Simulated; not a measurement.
Start from MoP (space group P-6m2, No. 187; a = 3.2350 Å, c = 3.1816 Å).

The values are results of r2SCAN/PAW, spin-orbit coupling left out, not measurements.

Base values:

```
Quantity               Result
-------------------  --------
Lattice parameter a  323.5 pm
c/a ratio               0.983
```

Perturbation: every P is replaced by N, then cell and atoms are relaxed.

Problem. Estimate the effect on the lattice parameter a.

Solution. The lattice parameter a falls by 37.3 pm, from 323.5 pm to 286.2 pm.

Problem. Predict the new c/a ratio.

Solution. The c/a ratio goes up by 0.0094 to 0.993.

Whether these cells are dynamically stable was not tested. For MoN in this form, whether it has been made was not checked. All final runs are without spin polarisation. An odd electron count without spin: MoN and MoP.
